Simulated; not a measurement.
**LiCl, response to strain**

The parent structure is LiCl in the rock salt structure (space group Fm-3m, No. 225; a = 5.064 Å). Axes: x, y, z lie along the cube axes.

Strains are applied to the cell and any free atomic positions relax.

Level of theory: PBEsol, no spin-orbit coupling.

Notes on the quantities. pressure: mean of the normal stresses, compression positive; energy relative to the base: free energy F.

```
case                             pressure  volume per atom  band gap  energy relative to the base
------------------------------  ---------  ---------------  --------  ---------------------------
base                             0.00 GPa         16.23 Å³   6.35 eV                   0 meV/atom
uniaxial strain ε_zz = −2.50 %   0.99 GPa         15.83 Å³   6.48 eV                +2.2 meV/atom
uniaxial strain ε_zz = −1.50 %   0.57 GPa         15.99 Å³   6.43 eV                +0.8 meV/atom
uniaxial strain ε_zz = −1.00 %   0.37 GPa         16.07 Å³   6.40 eV                +0.3 meV/atom
uniaxial strain ε_zz = −0.50 %   0.18 GPa         16.15 Å³   6.37 eV                +0.1 meV/atom
uniaxial strain ε_zz = +0.50 %  -0.17 GPa         16.32 Å³   6.31 eV                +0.1 meV/atom
uniaxial strain ε_zz = +1.00 %  -0.33 GPa         16.40 Å³   6.27 eV                +0.3 meV/atom
uniaxial strain ε_zz = +1.50 %  -0.49 GPa         16.48 Å³   6.24 eV                +0.7 meV/atom
uniaxial strain ε_zz = +2.50 %  -0.78 GPa         16.64 Å³   6.16 eV                +1.8 meV/atom
uniaxial strain ε_zz = +3.00 %        ___         16.72 Å³       ___                          ___
```

**Question.** Some entries are withheld; estimate them.

**Answer.** 
- uniaxial strain ε_zz = +3.00 %, pressure: -0.91 GPa
- uniaxial strain ε_zz = +3.00 %, band gap: 6.13 eV
- uniaxial strain ε_zz = +3.00 %, energy relative to the base: +2.5 meV/atom

No phonon test of stability was made.
